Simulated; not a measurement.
The reference is an 8-atom supercell of Ni in the fcc (Cu type) structure (space group Fm-3m, No. 225; ferromagnetic) at its relaxed geometry.

```
Ni
1.0
    0.00000     3.51876     3.51876
    3.51876     0.00000     3.51876
    3.51876     3.51876     0.00000
Ni
8
Direct
  0.00000   0.00000   0.00000
  0.00000   0.00000   0.50000
  0.00000   0.50000   0.00000
  0.00000   0.50000   0.50000
  0.50000   0.00000   0.00000
  0.50000   0.00000   0.50000
  0.50000   0.50000   0.00000
  0.50000   0.50000   0.50000
```

All numbers come from an electronic-structure code, PBE, PAW, cutoff 420 eV, no spin-orbit coupling, earlier PAW set.

Base values:

- Pressure: -0.1 GPa
- Mean distance from the defect site to its nearest host atoms: 2.49 Å

Perturbation: a neutral Ge on a Ni site, atoms relaxed at fixed cell, starting from a slightly rattled geometry.

Tabulated Pauling electronegativity and covalent radius: Ni 1.91, 1.24 Å; Ge 2.01, 1.20 Å.

### Question
What happens to the pressure?

### Answer
The pressure increases by 5.58 GPa (-0.1 GPa → 5.4 GPa).

### Question
How does this affect the largest displacement of a host atom from its site in the perfect cell?

### Answer
The largest displacement of a host atom from its site in the perfect cell is 0.00 Å. This is forced by the small cell: with one Ge in it, symmetry fixes every site, so the neighbours cannot relax outwards or inwards. In a larger cell they can.

The cell is small, so the values are those of an ordered compound at a high defect concentration; dilute-limit values will differ. The defect cell is spin-polarised and ends with 2.7 μB, a fractional moment that hangs on the mesh and smearing.
